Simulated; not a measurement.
We consider CsCl-type TbAg, described by LDA (plane waves, PAW).

Settings: plane-wave cutoff 500 eV, 16×16×16 k mesh, Fermi–Dirac smearing 0.1 eV, spin-polarised start, scalar-relativistic PAW data made under PBE.

Cell (relaxed at this level):

```cif
data_AgTb
_chemical_formula_sum 'Tb1 Ag1'
_space_group_name_H-M_alt 'P 1'
_space_group_IT_number 1
_cell_length_a 3.54616
_cell_length_b 3.54616
_cell_length_c 3.54616
_cell_angle_alpha 90.000
_cell_angle_beta 90.000
_cell_angle_gamma 90.000
loop_
_space_group_symop_operation_xyz
  'x, y, z'
loop_
_atom_site_label
_atom_site_type_symbol
_atom_site_fract_x
_atom_site_fract_y
_atom_site_fract_z
_atom_site_occupancy
Tb1 Tb 0.50000 0.50000 0.50000 1
Ag1 Ag 0.00000 0.00000 0.00000 1
```

Task: Estimate the magnetic moment (largest site, within a sphere) that the calculation returns.

Result: 
- magnetic moment (largest site, within a sphere) = 5.81 μB

The run finds no gap.

Note: the magnetic order was assumed, not searched for or taken from measurement; the 4f shell is treated without U or exact exchange, so its levels and filling can be wrong; the volume lies 6 % below that of the published cell.

Moments are spin moments.

Spin–orbit coupling is not included.

The computed numbers hold no vibrational or temperature effects.
